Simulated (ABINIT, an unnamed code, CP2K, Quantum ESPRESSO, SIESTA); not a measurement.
Code comparison for BaF2 (Fm-3m, 3 atoms in the cell)

Relaxation of cell and atoms.

```xyz
3
Lattice="0.0000 3.1000 3.1000 3.1000 0.0000 3.1000 3.1000 3.1000 0.0000" Properties=species:S:1:pos:R:3 pbc="T T T"
Ba     0.0000     0.0000     0.0000
F      1.5500     1.5500     1.5500
F      4.6500     4.6500     4.6500
```

Shared settings, as the unnamed code writes them: kpoints.mp_grid.grid = 6 6 6; scf.occupations.method = fermi_dirac; scf.occupations.width = 0.01 eV. Potentials and cutoffs stand in the table.

| code | model | final volume (Å³/atom) | gap on the mesh (eV) | cutoff |
|---|---|---|---|---|
| unnamed code | PBE, default PAW files | 20.31 | 6.748 | default |
| CP2K | PBE, GPW, DZVP-MOLOPT-SR-GTH basis, GTH-PBE potentials (GTH_POTENTIALS) | 20.91 | 6.689 | grid 550 Ry |
| ABINIT | PBE, PAW (JTH v2.0 PBE PAW) | 20.65 | 6.607 | 48 Ry |
| Quantum ESPRESSO | PBE, SSSP 1.1.2 efficiency (PBE) pseudopotentials | 20.47 | 6.665 | 45 Ry |
| SIESTA | GGA PBE, numerical atomic orbitals TZP, PseudoDojo PBE standard norm-conserving potentials (rewritten from UPF to PSML) | 20.35 | 6.112 | grid 300 Ry |

Gaps are read on the mesh.

The spread over the programs that give each value: final volume within 0.60 Å³/atom; gap on the mesh within 0.636 eV.

CP2K and SIESTA use small atom-centred bases, whose incompleteness enters pressures, forces and empty levels differently from a plane-wave cutoff. The programs treat the finite-basis stress differently while the cell relaxes: the unnamed code adds an estimate of it, ABINIT smooths its cutoff (ecutsm).

The starting cell has typed, rounded lattice constants, without a prior relaxation at this level.

Left out of this page: GPAW (not drawn, or without a comparable value).

Keys are those of the unnamed code.
